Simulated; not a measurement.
Results of PBE (PAW) for L1₀ (CuAu-type) FePd.

Run with plane-wave cutoff 520 eV, 20×20×16 k mesh (along the axes of the cell as run), Fermi–Dirac smearing 0.05 eV, spin-polarised with parallel moments, scalar-relativistic PAW data made under PBE.

Shape and atoms are relaxed at each volume.

Pressure at four volumes; x = ln(V/13.859 Å³). One pressure is withheld.

```
V (Å³/atom)        x  P (GPa)
-----------  -------  -------
13.304       -0.0409     7.53
13.859        0.0000     0.00
14.136        0.0198    -3.11
14.413        0.0392        ?
```

Q: Pass a parabola P(x) through the three rows shown, estimate the bulk modulus and its pressure derivative near zero pressure, and predict the withheld pressure.

A: Slopes between the rows: (0.00 − (7.53))/(0.0000 − (-0.0409)) = -184.11 and (-3.11 − (0.00))/(0.0198 − (0.0000)) = -157.07 GPa. Their difference over the span 0.0607 is c = 27.04/0.0607 = 445.5 GPa, so P(x) = 7.53 + (-184.11)(x − (-0.0409)) + 445.5 (x − (-0.0409))(x − (0.0000)). At the middle row B = −dP/dx = −[-184.11 + 445.5 × 0.0409] = 165.9 GPa, and B′ = dB/dP = 2c/B = 5.4. At x = 0.0392 the parabola gives -5.82 GPa; the run gives -5.86 GPa. The Birch–Murnaghan fit to the energies at all volumes has B0 = 166 GPa and B′ = 5.3.
